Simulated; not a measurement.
The structure below was relaxed with PBE, scalar-relativistic without spin-orbit coupling.

```xyz
4
Lattice="4.2150 0.0000 0.0000 0.0000 4.2150 0.0000 0.0000 0.0000 9.5330" Properties=species:S:1:pos:R:3 pbc="T T T"
Mg     2.1075     0.0000     8.8332
Ba     0.0000     2.1075     6.5418
Ba     2.1075     0.0000     2.9912
Mg     0.0000     2.1075     0.6998
```

Problem. Find the space group and the Wyckoff positions.

Solution. Space group P4/nmm, origin choice 1 (No. 129); a = b = 4.215 Å, c = 9.533 Å, α = β = γ = 90.00°

```json
[
 {"atom": "Mg", "site": "2c", "symmetry": "4mm", "x": "0.0000", "y": "0.5000", "z": "0.0734"},
 {"atom": "Ba", "site": "2c", "symmetry": "4mm", "x": "0.5000", "y": "0.0000", "z": "0.3138"}
]
```

Problem. Describe the coordination.

Solution. The crystal has 4 atoms in its conventional cell. Lattice parameters: a = 4.215 Å, b = 4.215 Å, c = 9.533 Å, α = 90.00°, β = 90.00°, γ = 90.00°. Mg is surrounded by 4 Mg at 3.293 Å and 5 Ba at 3.691–3.759 Å. Ba is surrounded by 5 Mg at 3.691–3.759 Å and 4 Ba at 4.215 Å and 4 Ba at 4.636 Å. (Neighbours: up to the widest gap in distance over summed covalent radii, below 1.35, at either atom.)

These are small ordered cells, not random alloys; other orderings at the same x differ. Stability against distortions was not tested. The cell was made from Ba by this change: x(Mg) = 0.5, 4 atoms, P4/nmm.
